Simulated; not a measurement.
C interstitial in 3C silicon carbide (start: void with 4Si nearest; relaxed to a split interstitial, a C–C pair sharing a carbon site; 64-site cell, 2×2×2 shifted sampling). Computed with PBE, PAW (plane waves to 420 eV). Total energies of the localised charge states, counted from that of charge +2, and their image corrections (point charge with alignment); the host's valence-band maximum lies at 9.291 eV on the cells' energy zero and its gap is 1.37 eV.

```csv
charge,moment (μB),E − E(first) (eV),correction (eV)
+2,not spin-polarised,0.000,1.041
+1,1.0,10.701,0.330
0,not spin-polarised,21.555,0.000
```

Derive the transition levels above the valence-band maximum and say which of them are thermodynamic.

A level is the Fermi energy at which two charges have equal formation energy: ε(q/q′) = [E(q′) + corr(q′) − E(q) − corr(q)] / (q − q′) − E_VBM.
ε(+2/+1) = [(10.701 + 0.330) − (0.000 + 1.041)] / 1 − 9.291 = 0.70 eV
ε(+1/0) = [(21.555 + 0.000) − (10.701 + 0.330)] / 1 − 9.291 = 1.23 eV
Thermodynamic levels at least 0.1 eV inside the gap: (+2/+1) at 0.70 eV; (+1/0) at 1.23 eV. Corrections reach 1.04 eV, so the outer levels may be off by several tenths of an eV. Only the charges listed were compared, each in the one spin state listed; a neutral triplet wasn't tried, and if it lies lower, (+1/0) moves down. The geometries come from one start. Flagged in the runs: a strain field that reaches the edge of the cell.
